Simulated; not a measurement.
Band edges of zincblende GaAs (F-43m) under uniaxial stress along [001]

Cell and atoms are relaxed with PBEsol to each stress (compression positive); bands and masses by r2SCAN with spin-orbit coupling, rigid bands (plane waves, PAW). Strains are changes of length against the unloaded cell.

```xyz
2
Lattice="0.0000 2.8293 2.8293 2.8293 0.0000 2.8293 2.8293 2.8293 0.0000" Properties=species:S:1:pos:R:3 pbc="T T T"
Ga     0.0000     0.0000     0.0000
As     1.4147     1.4147     1.4147
```

```json
[
 {"stress (GPa)": "-6.00", "strain [001] (%)": "7.10", "strain [100] (%)": "-1.86", "gap (eV)": "0.383", "mₑ* [001]": "0.056", "mₑ* [100]": "0.036", "mₕ* [001]": "0.45", "mₕ* [100]": "0.163"},
 {"stress (GPa)": "-3.60", "strain [001] (%)": "4.31", "strain [100] (%)": "-1.21", "gap (eV)": "0.609", "mₑ* [001]": "0.058", "mₑ* [100]": "0.047", "mₕ* [001]": "0.46", "mₕ* [100]": "0.21"},
 {"stress (GPa)": "-1.20", "strain [001] (%)": "1.47", "strain [100] (%)": "-0.44", "gap (eV)": "0.803", "mₑ* [001]": "0.059", "mₑ* [100]": "0.056", "mₕ* [001]": "0.46", "mₕ* [100]": "0.33"},
 {"stress (GPa)": "0", "strain [001] (%)": "0", "strain [100] (%)": "0", "gap (eV)": "0.891", "mₑ* [001]": "0.059", "mₑ* [100]": "0.059", "mₕ* [001]": "0.40", "mₕ* [100]": "0.40"},
 {"stress (GPa)": "1.20", "strain [001] (%)": "-1.55", "strain [100] (%)": "0.49", "gap (eV)": "0.886", "mₑ* [001]": "0.059", "mₑ* [100]": "0.062", "mₕ* [001]": "0.23", "mₕ* [100]": "0.39"},
 {"stress (GPa)": "3.60", "strain [001] (%)": "-5.02", "strain [100] (%)": "1.70", "gap (eV)": "0.820", "mₑ* [001]": "0.059", "mₑ* [100]": "0.069", "mₕ* [001]": "0.098", "mₕ* [100]": "0.34"},
 {"stress (GPa)": "6.00", "strain [001] (%)": "-9.57", "strain [100] (%)": "3.49", "gap (eV)": "0.391", "mₑ* [001]": "0.79", "mₑ* [100]": "0.22", "mₕ* [001]": "0.074", "mₕ* [100]": "0.34"}
]
```

[001] is the direction of the load; [010] strains as [100]. Masses are conductivity masses at 300 K in electron masses.

From the two loads next to zero, find the Young modulus and the ratio of transverse to axial strain.

Between -1.20 and 1.20 GPa the strain along [001] changes by -3.02 % and that along [100] by 0.93 %. The modulus is 2.40/0.0302 = 79 GPa and the ratio of the strains 0.31 (PBEsol, atoms relaxed). Along [001] C₁₁ = E(1 − ν)/((1 + ν)(1 − 2ν)) and C₁₂ = C₁₁ν/(1 − ν), which gives C₁₁ ≈ 109 GPa and C₁₂ ≈ 49 GPa.

How fast does the gap move on either side of zero load?

Under tension, (0.803 − 0.891) eV over -1.20 GPa = 73 meV/GPa, or about -6.0 eV per unit strain; under compression, (0.820 − 0.891) eV over 3.60 GPa = -20 meV/GPa, or about 1.4 eV per unit strain. The latter is a mean over a wide range: the first 1.20 GPa of compression moves the gap from 0.891 to only 0.886 eV, which isn't resolved, so the slope at small compression stays open. The two mean slopes part by 93 meV/GPa; gaps are resolved to about 0.01 eV, which allows 11 meV/GPa, so they differ, even in sign: the gap has a turning point near zero load.

Take the carrier density and the relaxation time as fixed, so that ρ ∝ m*. What gauge factor (Δρ/ρ)/ε follows for current along [001] at the loads next to zero?

holes at -1.20 GPa: (0.46/0.40 − 1)/0.0147 ≈ 10; holes at 1.20 GPa: (0.23/0.40 − 1)/-0.0155 ≈ 27. These are means over a finite load; the small-strain gauge factor differs, most where the load has already emptied the upper valleys or bands. Carriers and loads whose mass moves by under 12 % aren't resolved and aren't listed. The change of shape, which adds a term of order 1 to 2, and that of the scattering between valleys or bands are left out.

Masses are those of dilute carriers in rigid bands with one relaxation time, without polarons. Third decimals of gaps are kept for the arithmetic. Every relaxation keeps the zincblende phase (space group I-4m2 under this load), so a transition, a distortion that breaks the symmetry or fracture can't show. The smearing differs between some rows.
